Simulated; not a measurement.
Take SrTiO3 in the cubic perovskite structure (space group Pm-3m, No. 221; a = 3.936 Å) as the base. Axes: x, y, z lie along the cube axes.

Perturbation: tensile biaxial strain of 0.79 % in the plane normal to [001], as in epitaxy on a mismatched substrate; the out-of-plane cell vector and the atoms relax.

Levels (PAW, earlier PAW set): PBE (420 eV, no spin-orbit coupling); HSE06 (420 eV, spin-orbit coupling left out).

The geometry is relaxed with PBE.

```
Property        Value
------------  -------
PBE band gap  1.80 eV
```

Q: Predict the band gap from HSE06.

A: The band gap grows by 1.435 eV (1.80 eV → 3.24 eV).

Single points use the geometry relaxed with PBE. HSE06 was sampled on its mesh, a few special points and the semilocal edge points, so its gap is an upper bound. Stability against distortions was not tested. The final runs are not spin-polarised. Many cubic perovskites are stable only at high temperature; tilts and polar distortions were not tested.
